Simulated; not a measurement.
Cubic perovskite PbTiO3 (cubic high-temperature phase): LDA at its full settings (plane-wave cutoff 520 eV, 8×8×8 k mesh, Fermi–Dirac smearing 0.01 eV, no spin polarisation, scalar-relativistic PAW data made under PBE) and at cheaper ones, in a cell of 5 atoms with Γ-centred meshes.

```csv
level and setting,equilibrium lattice constant a (Å),bulk modulus B0 (GPa),band gap (eV)
LDA,3.884,206,1.51
LDA (Γ point alone),…,…,…
LDA (2×2×2 k mesh),3.905,201,1.17
LDA (4×4×4 k mesh),3.885,206,1.49
```

Problem. Estimate the withheld entries.

Solution. 
- LDA (Γ point alone), equilibrium lattice constant a (Å): 4.055
- LDA (Γ point alone), bulk modulus B0 (GPa): 134
- LDA (Γ point alone), band gap (eV): 0.00

Largest shifts from the full settings: lattice constant a +4.40 % (LDA (Γ point alone)), against a difference of -1.17 % of the full result from the reference 3.93 Å (measured, 0 K, cubic phase extrapolated to 0 K; as tabulated in Bilc et al. (2008), arXiv:0805.0753); bulk modulus -35 % (LDA (Γ point alone)); band gap -1.51 eV (LDA (Γ point alone)).

The full settings aren't shown to be converged themselves.

Each row is at its own relaxed cell, so a gap follows the cell too.

Band edges were searched off the SCF mesh.

Levels without +SOC have no spin–orbit coupling; where heavier elements are present it shifts gaps, mostly down, and can invert bands. A gap of zero means that the bands touch or overlap. Density-functional gaps are differences of (generalised) Kohn–Sham levels.

Caveats: the relaxation could not lower the start's symmetry, so the cell can be a saddle point above a distorted one (LDA, LDA (Γ point alone), LDA (2×2×2 k mesh), LDA (4×4×4 k mesh)). The program's density-functional and Hartree–Fock values are scalar-relativistic unless marked +SOC, with PAW data made under PBE.

Run with cheap settings on purpose, which may leave them unconverged: LDA (2×2×2 k mesh), LDA (4×4×4 k mesh), LDA (Γ point alone).
